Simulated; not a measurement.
Starting geometry of a relaxation of a model of amorphous Si$_{24}$O$_{48}$H$_{2}$, as a machine-learned potential (CHGNet) left it. It is a model cell: composition and starting density were chosen by hand, and all elements were melted together. Formal charges leave 2 electrons over.

```
HO24Si12
1.0
   10.60574     0.00000     0.00000
    0.00000    10.60574     0.00000
    0.00000     0.00000    10.60574
Si O H
24 48 2
Cartesian
  6.93471   0.92409   9.72076
  2.67978   3.53664   7.67416
  1.59398   6.92677   1.23716
  9.35462   2.16677   6.31957
  3.96038   0.02757   4.87959
  5.06949   9.22451  10.26429
  7.09249   0.86911   4.75756
  2.40075   4.59716   2.78624
  8.41482  10.15567   7.17003
  4.16038   8.57058   7.34777
  1.92157   1.91361  10.14742
  8.37260   1.71322   1.91322
  1.99718   5.59687   5.51027
  1.96444   6.59029   8.63295
  7.36095   4.23066   0.86379
  9.49749   8.43272   0.60550
  4.05475   8.56597   2.32197
  0.06876   0.74267   0.60672
  8.22741   4.45602   8.31646
  1.66467   2.42696   4.87324
  5.47933   3.58815   8.52819
  4.39089   3.68448   0.58828
  9.50944   7.34980   8.27647
  6.69812   7.39928   1.28860
  1.69281   0.41528   0.27056
  1.81433   3.17624   3.41994
  1.32219   5.41975   1.86067
  5.94243   3.35906   1.01796
  5.87799  10.59865  10.48635
  9.93568   1.18370   2.02081
  8.12342   8.22873   1.50371
  5.52225   7.76894   2.41211
  8.09757   4.25526   9.96606
  4.28107   3.37168   7.44188
  4.40613   9.28666   8.78841
  2.12151   2.26293   8.52933
  3.74426   9.72580   6.23785
  9.58531   0.69324   7.01839
  2.07979   6.81992  10.25420
  2.16264   3.56543   6.06470
  2.74569   7.57669   2.21028
  6.03636   7.89557  10.45818
  6.67353   4.40723   7.79021
  5.47508   7.77161   6.80566
  7.52833   0.97355   3.15257
  3.02222   7.42545   7.70282
  8.78891   5.93410   7.87837
  7.93425   2.12210   5.46413
  3.99558   9.29681   0.87046
  2.70619   1.14836   4.91381
  9.19454   7.62022   9.83380
  0.50636   7.08388   8.07800
  0.39035   5.51515   5.13620
  0.09094   2.27438   5.33098
  5.42925   0.82613   4.85635
  7.57520   0.02698   8.49583
  7.93231   1.34698   0.34692
  6.12145   2.17455   9.03465
  0.29396   2.23966  10.41497
  9.15973   3.34709   7.47851
  3.74428   4.46753   1.86114
  3.26298   2.52638   0.26583
  9.00529   8.63485   7.37773
  8.30444   3.37285   1.91685
  3.89416   9.63286   3.56931
  4.70266   4.41864   9.74008
  2.16677   4.96479   8.30541
  7.04558   5.79221   1.27707
  9.86813   9.97383   0.17926
  7.55780  10.17530   5.72871
  2.83061   5.45279   4.11363
  0.19884   7.76704   1.33258
  6.10234   8.29215   6.26934
 10.35600   5.59133   5.87089
```

Computed with PBE, scalar-relativistic without spin-orbit coupling (plane waves to 420 eV, PAW). Sampling: the zone centre alone; Fermi-Dirac width 0.02 eV; no spin polarisation. The cell may change its volume and shape.

Bonds are counted up to Si-Si 2.60 Å, Si-O 1.90 Å, Si-H 1.70 Å, O-O 1.58 Å, O-H 1.16 Å, H-H 0.90 Å. Two cations that share two anions don't count as bonded, nor two that share one unless they lie closer than Si-Si 2.38 Å.

Problem. What does the relaxation do?

Solution. The energy falls by 35 meV/atom in 28 steps, and the largest force component goes from 1.56 to 0.013 eV/Å. The run converged. The volume changes by -8.2 %, to 1095.2 Å³ (the energy change holds a step of up to some meV/atom where a fresh plane-wave basis is taken at the new cell). Stress components of up to 0.1 GPa stay. Mean coordination at one set of cut-offs (metal atoms count anions alone where O, N, F or Cl are present): Si 3.92 to 3.92, O 2.00 to 2.00, H 1.00 to 1.00. A later run seeded with moments lost them.

Problem. Which 12 atoms move most, and how (Å, apart from the cell's own change and a common shift)?

Solution. 
| atom | dx | dy | dz |
|---|---|---|---|
| H74 | -0.30 | 1.89 | -1.00 |
| Si13 | -0.27 | 1.44 | -0.54 |
| O53 | -0.30 | 1.23 | -0.50 |
| O36 | 0.44 | -0.16 | 0.23 |
| O71 | -0.38 | 0.10 | 0.31 |
| O44 | 0.16 | -0.22 | -0.43 |
| O40 | -0.21 | -0.38 | 0.22 |
| O46 | 0.34 | -0.30 | 0.07 |
| O35 | 0.35 | -0.10 | -0.24 |
| H73 | 0.20 | -0.15 | -0.36 |
| O49 | -0.12 | -0.34 | -0.23 |
| O62 | 0.06 | 0.03 | 0.40 |
